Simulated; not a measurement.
A set of cells, compared by their band gap.

Cell B: GaAs (zinc blende, F-43m), 2 atoms in the cell, k-point mesh 10×10×10 on the run's own vectors.
```
CELL_PARAMETERS angstrom
      0.00000     2.87341     2.87341
      2.87341     0.00000     2.87341
      2.87341     2.87341     0.00000
ATOMIC_POSITIONS crystal
  Ga 0.00000 0.00000 0.00000
  As 0.25000 0.25000 0.25000
```

Cell C: CdTe (zinc blende, F-43m), 2 atoms in the cell, k-point mesh 10×10×10 on the run's own vectors.
```yaml
crystal:
  lattice:
    - [0.00000, 3.30988, 3.30988]
    - [3.30988, 0.00000, 3.30988]
    - [3.30988, 3.30988, 0.00000]
  atoms:
    - { symbol: Cd, position: [0.00000, 0.00000, 0.00000] }
    - { symbol: Te, position: [0.25000, 0.25000, 0.25000] }
```

Cell D: In2O3 (bixbyite, Ia-3), 40 atoms in the cell, k-point mesh 5×5×5 on the run's own vectors.
```
CELL_PARAMETERS angstrom
     -5.14256     5.14256     5.14256
      5.14256    -5.14256     5.14256
      5.14256     5.14256    -5.14256
ATOMIC_POSITIONS crystal
  In 0.53375 0.75000 0.28375
  In 0.46625 0.25000 0.71625
  In 0.96625 0.25000 0.21625
  In 0.03375 0.75000 0.78375
  In 0.28375 0.53375 0.75000
  In 0.71625 0.46625 0.25000
  In 0.21625 0.96625 0.25000
  In 0.78375 0.03375 0.75000
  In 0.75000 0.28375 0.53375
  In 0.25000 0.71625 0.46625
  In 0.25000 0.21625 0.96625
  In 0.75000 0.78375 0.03375
  In 0.50000 0.00000 0.00000
  In 0.00000 0.50000 0.00000
  In 0.50000 0.50000 0.50000
  In 0.00000 0.00000 0.50000
  O  0.77213 0.54445 0.53616
  O  0.22787 0.45555 0.46384
  O  0.99172 0.95555 0.72768
  O  0.00828 0.04445 0.27232
  O  0.50828 0.23597 0.96384
  O  0.49172 0.76403 0.03616
  O  0.72787 0.26403 0.77232
  O  0.27213 0.73597 0.22768
  O  0.53616 0.77213 0.54445
  O  0.46384 0.22787 0.45555
  O  0.72768 0.99172 0.95555
  O  0.27232 0.00828 0.04445
  O  0.96384 0.50828 0.23597
  O  0.03616 0.49172 0.76403
  O  0.77232 0.72787 0.26403
  O  0.22768 0.27213 0.73597
  O  0.54445 0.53616 0.77213
  O  0.45555 0.46384 0.22787
  O  0.95555 0.72768 0.99172
  O  0.04445 0.27232 0.00828
  O  0.23597 0.96384 0.50828
  O  0.76403 0.03616 0.49172
  O  0.26403 0.77232 0.72787
  O  0.73597 0.22768 0.27213
```

Cell E: ZnO (wurtzite, P6₃mc), 4 atoms in the cell, k-point mesh 12×12×8 on the run's own vectors.
Space group P6₃mc (No. 186); a = b = 3.2799 Å, c = 5.2942 Å, α = β = 90.00°, γ = 120.00°

```tsv
atom	site	symmetry	x	y	z
Zn	2b	3m.	0.3333	0.6667	0.0006
O	2b	3m.	0.3333	0.6667	0.3797
```

Cell F: GaN (wurtzite, P6₃mc), 4 atoms in the cell, k-point mesh 12×12×8 on the run's own vectors.
```xyz
4
Lattice="3.2186 0.0000 0.0000 -1.6093 2.7874 0.0000 0.0000 0.0000 5.2435" Properties=species:S:1:pos:R:3 pbc="T T T"
Ga     1.6093     0.9291     2.6171
Ga     0.0000     1.8583     5.2389
N      1.6093     0.9291     4.5927
N      0.0000     1.8583     1.9709
```

Cell G: SnO2 (rutile, P4₂/mnm), 6 atoms in the cell, k-point mesh 10×8×8 on the run's own vectors.
```cif
data_O4Sn2
_chemical_formula_sum 'Sn2 O4'
_space_group_name_H-M_alt 'P 1'
_space_group_IT_number 1
_cell_length_a 3.23799
_cell_length_b 4.82746
_cell_length_c 4.82746
_cell_angle_alpha 90.000
_cell_angle_beta 90.000
_cell_angle_gamma 90.000
loop_
_space_group_symop_operation_xyz
  'x, y, z'
loop_
_atom_site_label
_atom_site_type_symbol
_atom_site_fract_x
_atom_site_fract_y
_atom_site_fract_z
_atom_site_occupancy
Sn1 Sn 0.50000 0.50000 0.50000 1
Sn2 Sn 0.00000 0.00000 0.00000 1
O1 O 0.50000 0.19340 0.80660 1
O2 O 0.50000 0.80660 0.19340 1
O3 O 0.00000 0.69340 0.69340 1
O4 O 0.00000 0.30660 0.30660 1
```

Computed with an electronic-structure code (plane waves, PAW), its PAW set soft_1, cutoff 500 eV. The structures are at rest with PBE; other levels are single points on them. Neutral cells; Fermi-Dirac smearing of at most 0.05 eV in the solids, energies taken to zero width. The lattices are those relaxed with PBE, so at other levels the solids can be strained. Larger cells are relaxed from a start prepared with the learned potential CHGNet, on a coarser mesh till forces fall under 0.03 eV/Å, which some starts already meet. No structure search was made; lower ones may exist. Spin-orbit coupling is left out. A dispersion term ran beside these levels; it doesn't touch the electrons. Gaps are highest filled to lowest empty Kohn-Sham level on the run's k-point mesh, states of defects and surfaces included; edges off the mesh make the true gap smaller, and under 0.08 eV counts as none; a gap is called direct where the least direct separation is within 0.02 eV of it.

**Question.** Give the band gap (eV) at the level r2SCAN, cell by cell.

**Answer.** 
| system | r2SCAN |
|---|---|
| B | 0.63 (direct) |
| C | 1.07 (direct) |
| D | 1.45 |
| E | 1.17 (direct) |
| F | 2.12 (direct) |
| G | 1.34 (direct) |

With r2SCAN the value is lowest for B and highest for F.

The program is a quantum-chemistry and plane-wave code.
